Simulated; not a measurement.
The parent structure is an 8-atom supercell of Ta in the bcc (W type) structure (space group Im-3m, No. 229) at its relaxed geometry.

```yaml
crystal:
  lattice:
    - [-3.31959, 3.31959, 3.31959]
    - [3.31959, -3.31959, 3.31959]
    - [3.31959, 3.31959, -3.31959]
  atoms:
    - { symbol: Ta, position: [0.00000, 0.00000, 0.00000] }
    - { symbol: Ta, position: [0.00000, 0.00000, 0.50000] }
    - { symbol: Ta, position: [0.00000, 0.50000, 0.00000] }
    - { symbol: Ta, position: [0.00000, 0.50000, 0.50000] }
    - { symbol: Ta, position: [0.50000, 0.00000, 0.00000] }
    - { symbol: Ta, position: [0.50000, 0.00000, 0.50000] }
    - { symbol: Ta, position: [0.50000, 0.50000, 0.00000] }
    - { symbol: Ta, position: [0.50000, 0.50000, 0.50000] }
```

Method: PBE (plane waves to 420 eV, PAW, no SOC).

One neutral defect a cell, atoms relaxed at fixed cell.

One change was made to it. Results:

```tsv
quantity	base	after
largest displacement of a host atom from its site in the perfect cell	–	0.06 Å
pressure	-0.1 GPa	3.8 GPa
```

### Question
Which change produced these results?
A) Ta vacancy, symmetric start
B) Zr on a Ta site
C) Mn on a Ta site, symmetric start
D) Li interstitial (started 1.75 Å from the nearest host atom)
E) H interstitial (started 1.75 Å from the nearest host atom)

### Answer
E, H interstitial (started 1.75 Å from the nearest host atom). For comparison, the pressure in the other runs: Mn on a Ta site, symmetric start gives -9.2 GPa; Li interstitial (started 1.75 Å from the nearest host atom) gives 17.2 GPa; Zr on a Ta site gives 4.6 GPa; Ta vacancy, symmetric start gives -7.5 GPa.

The magnetic state is the one reached from the starting moments; the real material's order can differ, and small cells can't hold many antiferromagnetic ones. In so small a cell the defect repeats every few ångströms: this is an ordered compound, not a dilute defect. Defects with a symmetric start kept the site's symmetry and may sit on a saddle; the others started slightly shaken. Spin-polarised in the final run: Mn on a Ta site; the other runs are not. An odd electron count without spin: Ta8H, LiTa8, ZrTa7 and the vacancy cell Ta7.

The program is an electronic-structure code.
